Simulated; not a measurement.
# KNbO3 with two functionals, uniaxial strain ε_yy = +1.43 %

Start from KNbO₃ (space group P4mm, No. 99; a = 3.992 Å, c = 4.229 Å). Axes: x, y, z lie along a, b, c of the conventional cell.

(Cell as relaxed with PBE.)

Levels (PAW, earlier PAW set): PBE (420 eV, scalar-relativistic without spin-orbit coupling); r2SCAN (500 eV, scalar-relativistic without spin-orbit coupling).

Each level relaxes its own structure.

```tsv
base	PBE	r2SCAN
volume per atom	13.48 Å³	12.99 Å³
lattice parameter a	399.2 pm	397.5 pm
band gap	1.60 eV	2.01 eV
```

Now apply this change: the cell is stretched by 1.43 % along y with no lateral relaxation; the atoms relax in the strained cell.

| quantity | PBE | r2SCAN |
|---|---|---|
| pressure (mean of the normal stresses, compression positive) | -2.12 GPa | -2.44 GPa |
| energy relative to the base (free energy F) | +2.7 meV/atom | +3.0 meV/atom |
| shortest interatomic distance | 183.1 pm | 184.3 pm |

PBE's pressure lies 0.326 GPa above r2SCAN's; PBE's energy relative to the base lies 0.3 meV/atom below r2SCAN's; PBE's shortest interatomic distance lies 1.2 pm below r2SCAN's (0.6 %). Neither level is exact; r2SCAN is the comparison here, not a measurement.

Stability against distortions was not tested. This is not the structure that KNbO3 has at room temperature and ambient pressure.
